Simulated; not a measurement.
Symmetric slabs, relaxed from ideal cuts in 1x1 cells, of elemental solids: work function (eV) by functional, in the program (plane waves, PAW). All structures are PBE's; the other columns are single points with references at the same level. No spin-orbit coupling, Hubbard U or dispersion. Labels give the cut before relaxation. On Zn (11-23), the four outermost atomic layers of a face merged into a nearly flat one on relaxing, so its values are those of a rebuilt surface, not of the stepped ideal cut.

```csv
system,PBE,LDA,PBEsol,RPBE,r2SCAN
"hcp Tl (20-23), ideal cut with outer spacing 0.20 Å",3.50,3.83,3.59,3.34,3.51
"hcp Os (31-43), ideal cut with outer spacing 0.10 Å",4.95,5.28,5.06,4.81,4.99
"fcc Pb (332), ideal cut with outer spacing 0.54 Å",3.80,4.11,3.89,3.65,3.86
"hcp Sc (31-42), ideal cut with outer spacing 0.25 Å",3.15,3.31,3.19,3.05,3.17
"hcp Y (11-23), ideal cut with outer spacing 0.66 Å",2.92,3.11,2.97,2.80,2.90
"hcp Zr (31-40), ideal cut with outer spacing 0.52 Å",3.43,3.68,3.50,3.30,3.41
"hcp Zr (31-43), ideal cut with outer spacing 0.12 Å",3.61,3.84,3.68,3.48,3.61
"hcp Ti (31-41), ideal cut with outer spacing 0.12 Å",3.58,3.81,3.64,3.46,3.60
"hcp Tl (10-13), ideal cut with outer spacing 1.34 Å",3.52,3.85,3.61,3.37,3.54
"hcp Zn (11-23), ideal cut with outer spacing 0.52 Å",4.20,4.51,4.31,4.06,4.30
"hcp Tl (11-23), ideal cut with outer spacing 0.65 Å",3.50,3.83,3.59,3.35,3.52
"hcp Zn (31-42), ideal cut with outer spacing 0.20 Å",4.17,4.46,4.26,4.03,4.27
```

The rows are a random draw from the class, without slabs that broke up, higher cuts of a face and adsorbates that left their site. Mean shift from PBE over these rows: LDA 0.27 eV (from 0.16 to 0.34, 12 rows); PBEsol 0.08 eV (from 0.04 to 0.11, 12 rows); RPBE -0.14 eV (from -0.16 to -0.10, 12 rows); r2SCAN 0.03 eV (from -0.02 to 0.11, 12 rows).

The program is a quantum-chemistry and plane-wave code.
